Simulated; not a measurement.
## Step by step: surface energy of the Be(0001) slab, the mean of its two faces

Subject: the surface energy of the Be(0001) slab, the mean of its two faces. Reaction: 8 Be (hcp) → cell A.

A: a slab of Be (hcp, P6₃/mmc) cut along (0001), 8 atoms, hexagonal cell of 2.26 Å (4.4 Å²), symmetry P-3m1, 12.7 Å thick under 16 Å of vacuum, in-plane vectors held at the crystal's; planes from bottom to top: Be × 8; all atoms within 0.5 Å of the crystal's sites, so no reconstruction; spin state with PBE: run without spin.

The program with PAW potentials; structures come from PBE relaxations, nuclei static, no net charge. The program runs with its default PAW set. A dispersion term (D3(BJ), or D4 for r2SCAN) was computed beside these levels and is taken off wherever the name lacks it.

Total energies of the cells in eV, at zero smearing width. They compare only within one column; the weights balance every element.

```
cell              atoms  weight         PBE
----------------  -----  ------  ----------
A: Be(0001) slab      8      +1  -741.12574
Be (hcp)              2      −4  -185.52994
```

PBE: (-741.12574) − 4 × (-185.52994) = 0.9940 eV; dividing by 2 × 4.440 Å² and converting at 16.022 J/m² per eV/Å² gives 1.79 J/m².
